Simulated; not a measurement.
## PbS (rock salt, Fm-3m, No. 225, within relaxation noise; 8 atoms in a tetragonal cell; start mp-1078500): cohesive energy by level of theory

No measured value is used here.

| level (code) | value (eV/atom) | cell (Å³/atom) |
|---|---|---|
| LDA | 4.37 | 24.98 |
| PBE | 3.55 | 27.12 |
| PBEsol | ? | 25.71 |
| PBE-D3(BJ) | 3.89 | 26.12 |
| r²SCAN | 3.55 | 26.66 |
| r²SCAN+rVV10 | ? | 26.23 |

Task: Fill in the missing entries.

Result: 
- PBEsol, value (eV/atom): 3.91
- r²SCAN+rVV10, value (eV/atom): 3.76

Free atoms are spin-polarised, in the lowest state found; at levels without +SOC their spin–orbit coupling is left out.  Density-functional levels without +SOC have no spin–orbit coupling, which shifts binding energies of heavy elements. At every level the cell relaxes to the rock-salt structure, that of the mineral galena. Each level is taken at its own relaxed cell. At PBE-D3(BJ) the run warned that a distance lies near a switch of the dispersion term, which can move the cell. Cutoffs differ between the levels. The program's density-functional and Hartree–Fock values are scalar-relativistic unless marked +SOC, with PAW data made under PBE.

A start named mp-… is a Materials Project structure.
